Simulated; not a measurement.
Starting geometry of a relaxation of a model of amorphous Ge$_{12}$Sb$_{12}$Te$_{30}$Ag$_{3}$, as a machine-learned potential (CHGNet) left it. It is a model cell: composition and starting density were chosen by hand, and all elements were melted together.

```xyz
57
Lattice="12.1772 0.0000 0.0000 0.0000 12.1772 0.0000 0.0000 0.0000 12.1772" Properties=species:S:1:pos:R:3 pbc="T T T"
Ge     1.3229     8.4310     9.2964
Ge     1.1511     0.4810     9.6762
Ge     2.5336     2.3410     6.5169
Ge    11.1708     6.0311    11.4791
Ge     4.4685    10.8434     3.1333
Ge     5.2830    12.1523    11.6884
Ge     4.8829     8.2137    11.0716
Ge    11.5734     3.5468     4.3768
Ge    11.5792     4.9030     8.2366
Ge     9.9971     7.6016     9.7097
Ge     0.6260     4.3106    10.4821
Ge     6.4961     3.6290     6.1397
Sb     5.7280     7.3871     7.1429
Sb     0.3569     9.9830     1.6064
Sb     0.3825     7.5928     5.0530
Sb    10.7121     4.6599     1.9438
Sb     0.1034    11.6066     5.0791
Sb     8.8365     9.5496    11.9710
Sb     5.4280     3.7422     2.3161
Sb     8.2789     0.5039     5.2597
Sb     8.7019     9.9531     3.9101
Sb     8.0582     3.0644    11.3213
Sb     4.0102    11.8043     6.8288
Sb     1.6436     1.8259     1.3443
Te     4.4464    10.6533     9.4196
Te     5.0741     2.7866    11.6683
Te     7.4150     8.5019     9.5341
Te     6.4317     1.1393     7.4545
Te    11.1771    10.0497    10.1577
Te     2.5342     8.8511     3.2771
Te     1.4205     4.5320     2.4616
Te    10.5793     7.9235     2.9169
Te    10.6458    12.1296     2.6462
Te     4.7962     6.2950     0.8719
Te     5.8981     9.7121     5.3086
Te     6.1842     9.7774     1.1168
Te     6.3964     1.1113     3.0886
Te    12.0904     1.2941     7.2318
Te     8.4359     5.7035     0.3039
Te     1.0650     7.6765    12.0512
Te     8.9665     4.1822     4.4692
Te    11.7121     2.0131    11.4154
Te     8.0641     0.0659    11.0190
Te     4.9700     5.4616     4.7611
Te     6.6621     4.9748     8.4600
Te     1.3373     4.9077     6.1300
Te     2.4050    11.5637    12.1172
Te     2.6213     0.8672     3.9558
Te     9.7643    10.5320     6.5746
Te     9.4114     3.4577     8.7116
Te     1.7788     9.6914     6.8027
Te    10.3336     7.0481     7.0621
Te     2.7897     2.7092     9.2070
Te     3.4767     6.7908     9.0043
Ag     2.7527     4.6168    12.0228
Ag     7.0372     5.9775     2.8419
Ag     8.6315     1.4053     1.3193
```

All values below come from PBE-D3(BJ), scalar-relativistic without spin-orbit coupling, PAW (unnamed code default set, large-core Te) (plane waves to 420 eV). Sampling: one k-point at (1/4, 1/4, 1/4); Fermi-Dirac width 0.05 eV; collinear spin, started from a total moment of 1 μB (the moments died out). One k-point is coarse where levels lie close to the Fermi energy, as here: forces can move by some tenths of an eV/Å on a denser mesh. The cell may change its volume and shape.

Bonds are counted up to Ge-Ge 2.82 Å, Ge-Sb 3.11 Å, Ge-Te 3.02 Å, Ge-Ag 3.18 Å, Sb-Sb 3.12 Å, Sb-Te 3.42 Å, Sb-Ag 3.41 Å, Te-Te 3.31 Å, Te-Ag 3.40 Å, Ag-Ag 3.48 Å.

Problem. What does the relaxation do?

Solution. The energy falls by 148 meV/atom in 38 steps, and the largest force component goes from 0.90 to 0.027 eV/Å. The calculation finished and met its thresholds. The volume changes by -5.1 %, to 1713.3 Å³ (the energy change holds a step of up to some meV/atom where a fresh plane-wave basis is taken at the new cell). Stress components of up to 0.0 GPa stay. Mean coordination at one set of cut-offs (metal atoms count anions alone where O, N, F or Cl are present): Ge 4.33 to 3.42, Sb 4.92 to 5.00, Te 3.50 to 3.53, Ag 4.67 to 5.67.

Problem. Which 6 atoms move most, and how (Å, apart from the cell's own change and a common shift)?

Solution. 
```json
[
 {"atom": "Ag57", "dx": "-0.52", "dy": "-1.82", "dz": "1.45"},
 {"atom": "Sb22", "dx": "0.39", "dy": "-0.89", "dz": "1.64"},
 {"atom": "Sb23", "dx": "1.12", "dy": "1.07", "dz": "-0.91"},
 {"atom": "Ge12", "dx": "1.26", "dy": "0.49", "dz": "1.03"},
 {"atom": "Te50", "dx": "-0.24", "dy": "0.17", "dz": "1.60"},
 {"atom": "Sb19", "dx": "-1.22", "dy": "-0.23", "dz": "-0.87"}
]
```
